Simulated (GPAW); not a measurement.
## σxx against uniaxial strain in zinc-blende BN (space group 216): C11 (GPAW, PBE)

```yaml
crystal:
  lattice:
    - [0.00000, 1.81257, 1.81257]
    - [1.78538, 0.00000, 1.81257]
    - [1.78538, 1.81257, 0.00000]
  atoms:
    - { symbol: B, position: [0.00000, 0.00000, 0.00000] }
    - { symbol: N, position: [0.75000, 0.75000, 0.75000] }
```

Level of theory: PBE, GPAW PAW datasets PBE (gpaw-data 1.0.1) (plane waves; GPAW 25.7.0). Settings: mode = pw; ecut = 1040 eV; xc = PBE; kpts = 18 18 18; mesh shift (steps) = 0 0 0; occupations.name = fermi-dirac; occupations.width = 0.01 eV; nbands = -8; convergence.density = 1e-06 e/electron; convergence.energy = 1e-06 eV/electron; convergence.bands = -6; symmetry.symmorphic = false; symmetry.tolerance = 0.0005; maxiter = 120. The cell above is the first row's. The rows stretch one cube axis (x) by the strain ε and hold the other two. Stress is positive in tension. In all rows fractional positions and the k mesh are held.

| ε (%) | σxx (GPa) |
|---|---|
| -1.5 | -11.75 |
| -1.0 | -7.74 |
| -0.5 | -3.77 |
| 0.0 | 0.15 |
| 0.5 | 4.02 |
| 1.0 | 7.86 |
| 1.5 | 11.64 |
| 2.0 | ? |

Fit σxx of the 7 rows that show it with a parabola. Least squares gives σxx = 0.149 + 7.7971·ε - 0.0905·ε². Residuals (row less fit): 0.000, -0.001, 0.002, 0.001, -0.005, 0.004, -0.001; standard error 0.004 (degrees of freedom: 4). The slope at ε = 0, 7.7971 GPa per cent, gives C11 ≈ 100 × 7.7971 = 780 GPa, for the static lattice.

Problem. Estimate the missing σxx (ε = 2.0); what did the run itself give?

Solution. σxx = 0.149 + 7.7971 × 2.0 - 0.0905 × 2.0² = 15.381 GPa. The calculation gives 15.39 GPa, 0.009 GPa above the prediction (under 0.05 % of the range of σxx in the table). The row lies outside the fitted rows, so this is an extrapolation. From the scatter of the fitted rows alone, a prediction at this place has a standard error of 0.007 GPa, so the miss is 1.3 times that.

Carrying the step between the two nearest rows on in a straight line would have given 15.42, off by 0.03; series whose last step already gives the withheld value aren't shown. The reference cell has the volume at which an earlier scan in this program and functional put its minimum by a fit. The runs keep the symmetry of the cell, so they don't test it for distortions. The unstrained cell stands at a pressure of -0.15 GPa, and the constants belong to that pressure. By symmetry this strain leaves no force on the atoms; the largest in the rows is 0.000 eV/Å. Cutoffs and mesh are single choices, not tested for convergence of this quantity. Series with a scatter that would blur these digits, or in which a gap closes, are not shown. Strain series were run only where this level's volume lies within 10 % of a first guess from the measured size.
